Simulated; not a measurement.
System: interstitial H in Al2ZnSe4 (I-4) (charge state +1). Level of theory: PBE, PAW (plane waves to 420 eV).

Settings: 56 host sites, the relaxed PBE lattice, the Γ point alone, smearing 0.01 eV, spin-restricted, no image-charge correction. No zero-point or tunnelling terms. The charge state is imposed; whether it is stable for some Fermi level was not computed. Sites that were not tried may lie lower.

The step: H moves alone to another site; the atom moves 1.91 Å along (-0.25, 0.03, -0.11) of the unit cell; the moving atom starts with neighbours Se at 1.49 Å and ends with Se at 1.49 Å. On the band's own sampling the forward barrier is 0.28 eV. Harmonic modes of the moving H atom alone, all others held, come from finite differences of 0.015 Å. The saddle point's order was not checked.

Task: Which three frequencies does the atom have at the start and at the saddle point?

Result: start 13.2, 16.0, 65.8 THz; saddle point 12.6i, 23.1 and 25.0 THz.

Task: What attempt frequency and zero-point change of the barrier follow from these modes alone, and what classical rate at 500 K?

Result: ν = (13.2 × 16.0 × 65.8) / (23.1 × 25.0) ≈ 24 THz. The zero-point energy changes the barrier by h/2 × (48.1 − 95.0) THz = -0.097 eV. The classical rate is ν exp(−0.28/0.0431) ≈ 4e10 s⁻¹. One atom's modes give a rough prefactor, not that of the whole cell.
